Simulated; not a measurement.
rock salt AgCl, (110) cell, on its own PBE lattice.

```
CELL_PARAMETERS angstrom
      3.96817     0.00000     0.00000
      0.00000     5.61181     0.00000
      0.00000     0.00000     3.96817
ATOMIC_POSITIONS crystal
  Ag 0.00000 0.00000 0.00000
  Cl 0.00000 0.50000 0.00000
  Ag 0.50000 0.50000 0.50000
  Cl 0.50000 0.00000 0.50000
```

Methods: PBE (plane waves to 420 eV, PAW); PBE with spin-orbit coupling (plane waves to 420 eV, PAW); HSE06 (plane waves to 420 eV, PAW). Geometries and values that name no level are of the first. Values not marked SOC have no spin–orbit coupling; PBE gaps are too small against experiment. Its k-point mesh 8×6×8, Fermi–Dirac width 0.01 eV. HSE06 ran on meshes of its own (5×4×5); its edges and gaps are taken over the mesh and over extra points off it, mostly where PBE has its edges.

All levels ran on one geometry.

| level | mesh | gap (eV) | valence edge over the mean potential (eV) | conduction edge (eV) |
|---|---|---|---|---|
| PBE | 8×6×8 | 0.92 | 1.71 | 2.64 |
| HSE06 | 5×4×5 | (withheld) | (withheld) | (withheld) |
| PBE+SOC | 8×6×8 | 0.88 | 1.75 | 2.64 |

Some entries are withheld; supply them.


- HSE06, gap (eV): 2.43
- HSE06, valence edge over the mean potential (eV): 0.67
- HSE06, conduction edge (eV): 3.10
